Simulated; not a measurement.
The reference is a 16-atom supercell of La (space group P6_3/mmc, No. 194) at its relaxed geometry.

```
CELL_PARAMETERS angstrom
      7.54069     0.00000     0.00000
     -3.77035     6.53043     0.00000
     -1.88517    -3.26522    12.08097
ATOMIC_POSITIONS crystal
  La 0.00000 0.00000 0.00000
  La 0.00000 0.50000 0.00000
  La 0.50000 0.00000 0.00000
  La 0.50000 0.50000 0.00000
  La 0.25000 0.25000 0.50000
  La 0.25000 0.75000 0.50000
  La 0.75000 0.25000 0.50000
  La 0.75000 0.75000 0.50000
  La 0.29167 0.45833 0.25000
  La 0.29167 0.95833 0.25000
  La 0.79167 0.45833 0.25000
  La 0.79167 0.95833 0.25000
  La 0.70833 0.54167 0.75000
  La 0.70833 0.04167 0.75000
  La 0.20833 0.54167 0.75000
  La 0.20833 0.04167 0.75000
```

The values are results of PBE, PAW, 420 eV (no spin-orbit coupling), not measurements.

For the base:

The mean distance from the defect site to its nearest host atoms is 372 pm.

Now apply this change: a neutral Y on a La site, atoms relaxed at fixed cell, starting from a slightly rattled geometry.

Q: How does this affect the largest displacement of a host atom from its site in the perfect cell?

A: The largest displacement of a host atom from its site in the perfect cell is 0.01 Å.

Q: Predict the new mean distance from the defect site to its nearest host atoms.

A: The mean distance from the defect site to its nearest host atoms is still 372 pm.

In so small a cell the defect repeats every few ångströms: this is an ordered compound, not a dilute defect. The final runs are not spin-polarised. The defect cell is not spin-polarised.
